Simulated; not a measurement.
Given:

```xyz
2
Lattice="0.0000 3.8188 3.8188 3.8188 0.0000 3.8188 3.8188 3.8188 0.0000" Properties=species:S:1:pos:R:3 pbc="T T T"
Cs     0.0000     0.0000     0.0000
I      3.8188     3.8188     3.8188
```

Level of theory: PBEsol with spin-orbit coupling, rigid bands (plane waves, PAW). Condition of this run: spin-orbit coupling switched on. Cell: cell and atoms relaxed with PBEsol.

Q: Predict the hole conductivity mass (n e² τ/σ) at 300 K, by direction if it differs.

A: 1.79 mₑ.

Q: What conductivity effective mass do dilute electrons have at 300 K?

A: 0.35 mₑ.

Q: And the band gap?

A: 3.59 eV at this level; semilocal functionals usually fall short of the measured gap.

Rigid bands, one relaxation time for all states, no polarons.

CsI (Fm-3m) is not the form stable at room temperature and pressure; it is a metastable, high-pressure, high- or low-temperature or hypothetical form.
